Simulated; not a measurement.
Start from HgSe in the zinc blende structure (space group F-43m, No. 216; a = 6.260 Å). Axes: x, y, z lie along the cube axes.

Calculations: PBE/PAW, scalar-relativistic without spin-orbit coupling.

Base values:

- Band gap: zero
- Shortest interatomic distance: 2.711 Å
- Pressure: 0.0 GPa

Now apply this change: the cell is stretched by 0.50 % along z with no lateral relaxation; the atoms relax in the strained cell.

How does this affect the band gap?

The band gap stays zero.

What does the calculation give for the shortest interatomic distance after the change?

The shortest interatomic distance goes up by 0.0045 Å to 2.715 Å.

Estimate the effect on the pressure.

The pressure (mean of the normal stresses, compression positive) goes from zero to -0.2 GPa.

How does this affect the energy relative to the base?

The energy is nearly the same.

Spin-orbit coupling, missing from the scalar runs, can matter with Hg. Whether these cells are dynamically stable was not tested. All final runs are without spin polarisation. A zero or small gap of HgSe can be the functional's error rather than a property of the material.
